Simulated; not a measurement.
The starting structures come from a database of crystals and need not be the phases stable at ambient conditions.

By PBEsol, the system below comes out a metal.

Number of open channels a spin (the run has no spin polarisation) at the Fermi level over the two-dimensional zone of Mg (I4/mmm, not sure to be the ambient phase, 1 atom a cell, 22.6 Å³ an atom), current along the normal of (110), in fractions of the in-plane reciprocal vectors; no spin-orbit coupling.

All values below come from PBEsol (plane waves, PAW).

```
|66663333333006666666666003336666|
|66633333333300666666666006336666|
|33333333333333330006660000696666|
|33333333330000333330000000699633|
|33333333000000000333333333666633|
|33333300033333333300333333300000|
|63333300333333333333003333300000|
|03333003333333333333300333300666|
|60033003333333333333333033306666|
|66033003333333333333333303306666|
|66603303333333333333333300330666|
|66660300333333333333333330030666|
|66660330333333333333333333033066|
|66666033033333333333333333003306|
|66666033303333333333333333003300|
|66666033300333333333333333003330|
|60000033333003333333333330033333|
|30000033333330033333333300033333|
|33600033333333000333333000333333|
|33369960000000333330000333333333|
|36666960000666000333333333333333|
|66666660006666666003333333333336|
|66666333006666666666003333333666|
|66663333360666666666660633333666|
```
Scale: ten equal steps from 0 (start of '0') to 3 (end of '9'), in the order '0123456789'; x runs from -0.500 to 0.469, y from -0.500 (bottom) to 0.469 (top).

Problem. The cell's area is 8.72 Å². Estimate the mean number of channels and the conductance per area of one spin.

Solution. Mean 1.02 channels, 21 % of the zone closed; G/A = 3.874 × 10⁻⁵ S × 1.02 / 8.72 Å² = 0.45 × 10¹⁵ S/m².
